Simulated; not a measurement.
Start of a relaxation of In2O3-ML on In2O3-ML (In2O3-ML a predicted or substrate-bound sheet, here free):

```yaml
crystal:
  lattice:
    - [3.40482, 0.00000, 0.00000]
    - [-1.70241, 2.94866, 0.00000]
    - [0.00000, 0.00000, 31.64800]
  atoms:
    - { symbol: O, position: [0.33333, 0.66667, 0.28438] }
    - { symbol: In, position: [0.66667, 0.33333, 0.31176] }
    - { symbol: O, position: [0.66667, 0.33333, 0.37551] }
    - { symbol: In, position: [0.00000, 0.00000, 0.41834] }
    - { symbol: O, position: [0.33333, 0.66667, 0.45102] }
    - { symbol: O, position: [0.33333, 0.66667, 0.54898] }
    - { symbol: In, position: [0.66667, 0.33333, 0.57636] }
    - { symbol: O, position: [0.66667, 0.33333, 0.64011] }
    - { symbol: In, position: [0.00000, 0.00000, 0.68294] }
    - { symbol: O, position: [0.33333, 0.66667, 0.71562] }
```

The numbers are results of PBE+D3(BJ) (plane waves to 420 eV, PAW), not measurements. No spin–orbit coupling. Its k-point mesh 9×9×1, Fermi–Dirac width 0.01 eV. A dipole correction is on.

Held fixed: the whole cell; free forces relaxed under 0.012 eV/Å.

Task: What does it relax into, and how much energy is released?

Result: The energy falls by 0.627 eV, and the end has space group P3m1, which the start had and the run cannot lower; the largest move of an atom within the cell is 0.428 Å (O10).

```yaml
crystal:
  lattice:
    - [3.40482, 0.00000, 0.00000]
    - [-1.70241, 2.94866, 0.00000]
    - [0.00000, 0.00000, 31.64800]
  atoms:
    - { symbol: O, position: [0.33333, 0.66667, 0.29510] }
    - { symbol: In, position: [0.66667, 0.33333, 0.31860] }
    - { symbol: O, position: [0.66667, 0.33333, 0.38259] }
    - { symbol: In, position: [0.00000, 0.00000, 0.42413] }
    - { symbol: O, position: [0.33333, 0.66667, 0.44968] }
    - { symbol: O, position: [0.33333, 0.66667, 0.54901] }
    - { symbol: In, position: [0.66667, 0.33333, 0.57139] }
    - { symbol: O, position: [0.66667, 0.33333, 0.63544] }
    - { symbol: In, position: [0.00000, 0.00000, 0.67699] }
    - { symbol: O, position: [0.33333, 0.66667, 0.70208] }
```
